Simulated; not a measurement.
L1₀ (CuAu-type) FePd was calculated with LDA (plane waves, PAW).

Input file:

Input:
```yaml
crystal:
  lattice:
    - [2.6699676562, 0.0, 0.0]
    - [0.0, 2.6699676562, 0.0]
    - [0.0, 0.0, 3.7199966935]
  atoms:
    - { symbol: Fe, position: [0.0, 0.0, 0.0], spin: 3.0 }
    - { symbol: Pd, position: [0.5, 0.5, 0.5], spin: 0.0 }
basis:
  ecutwfc: 520
  ecutrho_ratio: 4
  xc_grid: 2
kpoints:
  mp_grid: { grid: [20, 20, 16] }
hamiltonian:
  xc: lda
  dispersion: none
  pseudopotentials: { kind: paw }
scf:
  occupations: { method: fermi_dirac, width: 0.05 }
output:
  forces: true
  stress: true
  eigenvalues: true
magnetization:
  spin_polarized: true
relax:
  f_tol: 0.004
  escape_saddle: false
  max_steps: 80
  cell: { stress_tol: 0.02, fix: [volume] }
```

Excerpt of the program's output:

```
Relaxation: its limit of steps is 80 (relax.max_steps)
Crystal: 2 atoms, lattice volume = 26.519 Å³
Basis set: ecut = 520 eV, 697 PW (Γ), exchange–correlation on 40×40×60 points (8 copies of the dense FFT grid, shifted against one another)
Bands: 23, of which v1, the nominal top of the filled ones, is band 17 counted from 1 (16 counted from 0)
Symmetry: 16 space group operations
Space group: P4/mmm (ITA 123), of the structure as read, at distance tolerance 3.0e-5 Å
k-points: 594 of 6400
Initial density: superposition of atomic densities (chi_scale 0.1, normalization cell)
Functional: x = slater, c = lda
SCF 1 converged in 14 iterations: F = -11264.485908 eV  dr2 = 8.49e-11
Crystal: 2 atoms, lattice volume = 26.519 Å³
Initial density: handed on by an earlier stage of this run
SCF 2 converged in 6 iterations: F = -11264.485908 eV  dr2 = 2.06e-12
SCF converged after 6 iterations
Magnetization: 3.2111 μB (18.6055 up, 15.3945 down)
Free energy (F): -11264.485908 eV
Internal energy: -11264.475503 eV  (E = F + TS)
E sigma→0 (E₀):  -11264.480706 eV
Fermi energy:    19.071424 eV
--- Forces (eV/Å), atoms counted from 1 ---
  atom   1  Fe    -0.00000000    -0.00000000     0.00000000
  atom   2  Pd     0.00000000    -0.00000000     0.00000000
--- Stress (GPa, compression-positive) ---
       -7.840401       0.000000       0.000000
        0.000000      -7.840401       0.000000
        0.000000       0.000000      -7.836069
  P = ⅓ Tr σ = -7.8390 GPa (-78.390 kbar)
```

The cell is one volume of an energy–volume scan, off the minimum.

The PAW data were made under PBE.

The result took about 100 core-seconds (a rough figure).

The program is an electronic-structure code.
